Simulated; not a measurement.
Response to strain in GaSe

Take GaSe in the beta-GaS type structure (space group P6_3/mmc, No. 194; a = 3.754 Å, c = 16.118 Å; layered, stacked along the Cartesian z axis) as the base. Axes: x lies along a and z along c of the hexagonal cell.

Strains are applied to the cell and any free atomic positions relax; under biaxial strain the out-of-plane vector relaxes too.

Calculations: unnamed code, r2SCAN+rVV10, PAW, cutoff 500 eV, without spin-orbit coupling.

Notes on the quantities. pressure: mean of the normal stresses, compression positive.

| variant | pressure | band gap | gap character | width of the top valence band |
|---|---|---|---|---|
| base | 0.00 GPa | 1.47 eV | direct at Γ | 2.33 eV |
| biaxial strain −2.04 %, plane normal [001], relaxed out of plane | 1.87 GPa | 1.71 eV | indirect, Γ → M | 2.26 eV |
| isotropic strain +1.96 % | -1.86 GPa | 1.17 eV | direct at Γ | 2.18 eV |
| isotropic strain +2.81 % | … | … | direct at Γ | … |
| uniaxial strain ε_xx = −1.60 % | 0.79 GPa | 1.50 eV | indirect, Γ → S | – |

Task: Some entries are withheld; estimate them.

Result: 
- isotropic strain +2.81 %, pressure: -2.50 GPa
- isotropic strain +2.81 %, band gap: 1.06 eV
- isotropic strain +2.81 %, width of the top valence band: 2.11 eV

Stability against distortions was not tested. k-point labels follow each cell's own Brillouin zone.
